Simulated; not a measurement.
## (CdSe)1/(CdTe)3 wurtzite (11-20) superlattice on CdTe (CdTe held in this type, which need not be the stable form)

A (11-20) superlattice of 1 layers of CdSe and 3 of CdTe (both in the wurtzite type), in-plane lattice that of CdTe; the cell holds Cd8Se2Te6 (CdTe held in this type, which need not be the stable form).

Calculation: PBE (plane waves to 420 eV, PAW). Scalar-relativistic, without spin–orbit coupling; with elements this heavy it can move edges by tenths of an eV. Its k-point mesh 3×3×3, Fermi–Dirac width 0.01 eV.

* **period**: 9.07 Å
* **in-plane lattice vector**: 8.096 Å
* **strain of bulk CdSe held on this lattice, in plane and along the normal**: +6.65 and +7.14 %, then -5.54 %
* **PBE gap of the superlattice over the mesh and listed points off it**: 0.41 eV

```xyz
16
Lattice="8.0960 0.0000 0.0000 0.0000 7.6654 0.0000 0.0000 0.0000 9.0698" Properties=species:S:1:pos:R:3 pbc="T T T"
Cd    -0.1166     0.1349     0.0000
Se    -0.0770     2.8838     0.0000
Cd     5.5139     3.9676     0.0000
Se     5.4743     6.7165     0.0000
Cd     4.1049    -0.0258     2.1553
Te     4.0232     2.8657     2.1945
Cd     1.2924     3.8069     2.1553
Te     1.3741     6.6984     2.1945
Cd     0.0344    -0.0248     4.5349
Te    -0.0215     2.8550     4.5349
Cd     5.3629     3.8079     4.5349
Te     5.4188     6.6877     4.5349
Cd     4.1049    -0.0258     6.9145
Te     4.0232     2.8657     6.8753
Cd     1.2924     3.8069     6.9145
Te     1.3741     6.6984     6.8753
```
